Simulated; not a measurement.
A 55-atom cell of O interstitial in CoAl (Pm-3m), charge 0, off equilibrium (a step of a relaxation). Method: PBE, PAW (plane waves to 420 eV). 4×4×4 shifted k-points, no spin polarisation. The relaxation began from host sites. No random moves were made, so the site's symmetry is held. Other starts of this defect can end lower.

```
55
Lattice="8.556 0.000 0.000 0.000 8.556 0.000 0.000 0.000 8.556" Properties=species:S:1:pos:R:3 pbc="T T T"
Al     0.000    -0.056    -0.142
Co     1.665     1.458     1.426
Al     0.000    -0.056     2.994
Co     1.435     1.433     4.276
Al     0.000     0.012     5.704
Co     1.435     1.433     7.132
Al     0.000     2.877    -0.011
Co     1.426     4.264     1.426
Al     0.000     2.877     2.863
Co     1.424     4.286     4.282
Al     0.000     2.845     5.704
Co     1.424     4.286     7.126
Al     0.000     5.711     0.019
Co     1.506     7.080     1.426
Al     0.000     5.711     2.833
Co     1.439     7.120     4.288
Al     0.000     5.707     5.704
Co     1.439     7.120     7.120
Al     2.891    -0.010    -0.021
Co     4.278     1.456     1.426
Al     2.891    -0.010     2.873
Co     4.278     1.433     4.298
Al     2.850     0.004     5.704
Co     4.278     1.433     7.110
Al     2.875     2.872    -0.018
Co     4.278     4.293     1.426
Al     2.875     2.872     2.870
Co     4.278     4.283     4.290
Al     2.844     2.856     5.704
Co     4.278     4.283     7.118
Al     2.858     5.693    -0.004
Co     4.278     7.114     1.426
Al     2.858     5.693     2.856
Co     4.278     7.119     4.291
Al     2.851     5.700     5.704
Co     4.278     7.119     7.116
Al     5.665    -0.010    -0.021
Co     6.891     1.458     1.426
Al     5.665    -0.010     2.873
Co     7.120     1.433     4.276
Al     5.705     0.004     5.704
Co     7.120     1.433     7.132
Al     5.681     2.872    -0.018
Co     7.130     4.264     1.426
Al     5.681     2.872     2.870
Co     7.132     4.286     4.282
Al     5.711     2.856     5.704
Co     7.132     4.286     7.126
Al     5.698     5.693    -0.004
Co     7.049     7.080     1.426
Al     5.698     5.693     2.856
Co     7.117     7.120     4.288
Al     5.705     5.700     5.704
Co     7.117     7.120     7.120
O      0.000     0.719     1.426
```

Problem. Which atoms (counted from 1) feel the largest forces, and how much energy is released by the end of this relaxation?

Solution. 
```json
[
 {"atom": "Co2", "Fx": "0.85", "Fy": "0.23", "Fz": "0.00", "size (eV/Å)": "0.88"},
 {"atom": "Co38", "Fx": "-0.85", "Fy": "0.23", "Fz": "0.00", "size (eV/Å)": "0.88"},
 {"atom": "Al3", "Fx": "0.00", "Fy": "-0.40", "Fz": "0.65", "size (eV/Å)": "0.76"},
 {"atom": "Al1", "Fx": "0.00", "Fy": "-0.40", "Fz": "-0.65", "size (eV/Å)": "0.76"},
 {"atom": "O55", "Fx": "0.00", "Fy": "0.35", "Fz": "0.00", "size (eV/Å)": "0.35"}
]
```
Relaxation lowers the energy by 0.11 eV.
